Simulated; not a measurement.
## WSi2 (model structure, started from the fluorite type, Fm-3m, No. 225, 3 atoms in the cell): properties by level of theory

```tsv
level (code)	lattice parameter a (Å)	formation enthalpy (eV/atom)
PBE	[?]	[?]
PBEsol	5.836	0.476
PBE-D3(BJ)	5.830	[?]
```

Some entries are withheld; supply them.


- PBE, lattice parameter a (Å): 5.894
- PBE, formation enthalpy (eV/atom): 0.523
- PBE-D3(BJ), formation enthalpy (eV/atom): 0.500

The program's density-functional and Hartree–Fock values are scalar-relativistic unless marked +SOC, with PAW data made under PBE.

Computed values are for the static lattice.

A model structure was made by putting elements into a prototype or built by hand; it is no filed structure, need not be a known phase, and can be a saddle point held by its symmetry.
